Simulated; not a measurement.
## A computed series for TlCl: response to strain

Start from TlCl in the CsCl type structure (space group Pm-3m, No. 221; a = 3.769 Å). Axes: x, y, z lie along the cube axes.

Strains are applied to the cell and any free atomic positions relax; under biaxial strain the out-of-plane vector relaxes too.

Level of theory: PBEsol, no SOC.

Notes on the quantities. energy relative to the base: free energy F.

| biaxial strain, plane normal [001], relaxed out of plane (%) | energy relative to the base (meV/atom) |
|---|---|
| 0 | 0.0 |
| 0.5 | ? |
| 1 | 0.8 |
| 1.5 | 1.9 |
| 2 | 3.3 |
| 2.5 | 5.2 |
| 3 | 7.5 |

Question: Fit ΔE = Aε² + Bε³ (ε in %) to the rows shown and predict the withheld row.

Answer: Least squares on the printed values gives A = 0.823 and B = 0.0034 meV/atom (largest residual 0.0 meV/atom); this predicts 0.2 meV/atom, and the run gives 0.2 meV/atom, in agreement.

Whether these cells are dynamically stable was not tested.
